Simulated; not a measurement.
Structure of liquid or glassy (it is in mid-quench) Si24O49Ag2 (periodic cell): The frame is taken from the quench, at a set temperature of 2537 K (mean kinetic temperature of the ramp that ends there 2691 K), run with the CHGNet potential and a short-range wall. O atoms were pushed apart under 1.9 Å during the dynamics, to hinder bonds among them. The volume is set by the preparation, not predicted. It is a model cell: composition and starting density were chosen by hand, and all elements were melted together. The stretch lasted under a few ps.

```yaml
crystal:
  lattice:
    - [10.43358, 0.00000, 0.00000]
    - [0.00000, 10.43358, 0.00000]
    - [0.00000, 0.00000, 10.43358]
  atoms:
    - { symbol: Si, position: [0.67409, 0.85090, 0.85292] }
    - { symbol: Si, position: [0.37334, 0.44893, 0.00476] }
    - { symbol: Si, position: [0.04063, 0.15179, 0.05139] }
    - { symbol: Si, position: [0.29619, 0.03038, 0.09228] }
    - { symbol: Si, position: [0.38309, 0.47111, 0.58077] }
    - { symbol: Si, position: [0.37009, 0.51364, 0.28792] }
    - { symbol: Si, position: [0.66849, 0.59901, 0.65774] }
    - { symbol: Si, position: [0.41591, 0.84505, 0.99128] }
    - { symbol: Si, position: [0.42923, 0.00103, 0.37547] }
    - { symbol: Si, position: [0.77947, 0.88906, 0.12486] }
    - { symbol: Si, position: [0.23289, 0.06840, 0.49370] }
    - { symbol: Si, position: [0.63768, 0.15565, 0.79337] }
    - { symbol: Si, position: [0.18571, 0.69498, 0.94160] }
    - { symbol: Si, position: [0.00773, 0.10808, 0.36350] }
    - { symbol: Si, position: [0.66882, 0.41656, 0.90922] }
    - { symbol: Si, position: [0.35872, 0.27623, 0.79121] }
    - { symbol: Si, position: [0.96669, 0.44680, 0.98703] }
    - { symbol: Si, position: [0.06489, 0.57511, 0.30083] }
    - { symbol: Si, position: [0.11093, 0.57729, 0.72244] }
    - { symbol: Si, position: [0.54165, 0.77194, 0.24525] }
    - { symbol: Si, position: [0.85490, 0.24416, 0.59407] }
    - { symbol: Si, position: [0.09667, 0.12878, 0.74271] }
    - { symbol: Si, position: [0.91237, 0.51914, 0.53298] }
    - { symbol: Si, position: [0.04241, 0.85203, 0.23539] }
    - { symbol: O, position: [0.40061, 0.43601, 0.15012] }
    - { symbol: O, position: [0.97320, 0.47960, 0.38778] }
    - { symbol: O, position: [0.52468, 0.45990, 0.95546] }
    - { symbol: O, position: [0.01795, 0.51530, 0.15168] }
    - { symbol: O, position: [0.27614, 0.54669, 0.94685] }
    - { symbol: O, position: [0.05520, 0.48104, 0.85520] }
    - { symbol: O, position: [0.69442, 0.01311, 0.14787] }
    - { symbol: O, position: [0.41027, 0.99509, 0.97512] }
    - { symbol: O, position: [0.70880, 0.26162, 0.87697] }
    - { symbol: O, position: [0.29917, 0.92949, 0.45854] }
    - { symbol: O, position: [0.17807, 0.02802, 0.64790] }
    - { symbol: O, position: [0.52226, 0.89860, 0.33056] }
    - { symbol: O, position: [0.22802, 0.56687, 0.62389] }
    - { symbol: O, position: [0.01208, 0.60906, 0.61084] }
    - { symbol: O, position: [0.21438, 0.52755, 0.28395] }
    - { symbol: O, position: [0.43081, 0.36111, 0.68010] }
    - { symbol: O, position: [0.80362, 0.87372, 0.93249] }
    - { symbol: O, position: [0.99589, 0.18576, 0.65495] }
    - { symbol: O, position: [0.41626, 0.79634, 0.13517] }
    - { symbol: O, position: [0.13150, 0.17438, 0.42592] }
    - { symbol: O, position: [0.66595, 0.47366, 0.75420] }
    - { symbol: O, position: [0.64229, 0.99302, 0.78565] }
    - { symbol: O, position: [0.92266, 0.83912, 0.13259] }
    - { symbol: O, position: [0.85873, 0.38723, 0.59878] }
    - { symbol: O, position: [0.30508, 0.77736, 0.89211] }
    - { symbol: O, position: [0.11610, 0.70888, 0.79856] }
    - { symbol: O, position: [0.49162, 0.19025, 0.81262] }
    - { symbol: O, position: [0.56302, 0.82019, 0.94330] }
    - { symbol: O, position: [0.35456, 0.30117, 0.96393] }
    - { symbol: O, position: [0.78497, 0.46923, 0.01080] }
    - { symbol: O, position: [0.73498, 0.17863, 0.66949] }
    - { symbol: O, position: [0.04759, 0.94916, 0.37207] }
    - { symbol: O, position: [0.01898, 0.08998, 0.86420] }
    - { symbol: O, position: [0.11098, 0.72373, 0.07195] }
    - { symbol: O, position: [0.68459, 0.76635, 0.19815] }
    - { symbol: O, position: [0.69147, 0.73929, 0.71233] }
    - { symbol: O, position: [0.40463, 0.43444, 0.43319] }
    - { symbol: O, position: [0.86788, 0.16175, 0.43646] }
    - { symbol: O, position: [0.99141, 0.10970, 0.20112] }
    - { symbol: O, position: [0.17832, 0.94142, 0.18521] }
    - { symbol: O, position: [0.07431, 0.71573, 0.35190] }
    - { symbol: O, position: [0.21143, 0.26967, 0.74841] }
    - { symbol: O, position: [0.49824, 0.59060, 0.62875] }
    - { symbol: O, position: [0.37089, 0.09213, 0.22403] }
    - { symbol: O, position: [0.40629, 0.14114, 0.46508] }
    - { symbol: O, position: [0.20501, 0.12184, 0.03095] }
    - { symbol: O, position: [0.49681, 0.63334, 0.31705] }
    - { symbol: O, position: [0.99524, 0.29583, 0.01495] }
    - { symbol: O, position: [0.78337, 0.61278, 0.53302] }
    - { symbol: Ag, position: [0.93153, 0.84841, 0.76972] }
    - { symbol: Ag, position: [0.62512, 0.19877, 0.35488] }
```

All values below come from PBE, scalar-relativistic without spin-orbit coupling (plane waves to 420 eV, PAW). Sampling: the zone centre alone; Fermi-Dirac width 0.1 eV; no spin polarisation.

Question: What static pressure (without the ions' kinetic part) does the frame have on this sampling and cutoff?

Answer: -4.53 GPa

Question: Which atoms bear the largest forces, and how large is the r.m.s. force component?

Answer: Si21 (8.77 eV/Å along [0.20, -0.98, 0.00]), O70 (8.72 eV/Å along [-0.80, 0.54, -0.26]), Si9 (7.92 eV/Å along [-0.83, 0.56, -0.09]), Si4 (7.26 eV/Å along [0.42, -0.41, 0.81]), O42 (6.82 eV/Å along [-0.74, 0.41, -0.52]), O25 (6.36 eV/Å along [0.00, 0.21, 0.98]), Si5 (6.04 eV/Å along [0.25, 0.86, 0.45]), Si18 (5.88 eV/Å along [0.01, -0.62, -0.79]). The r.m.s. component is 2.20 eV/Å.
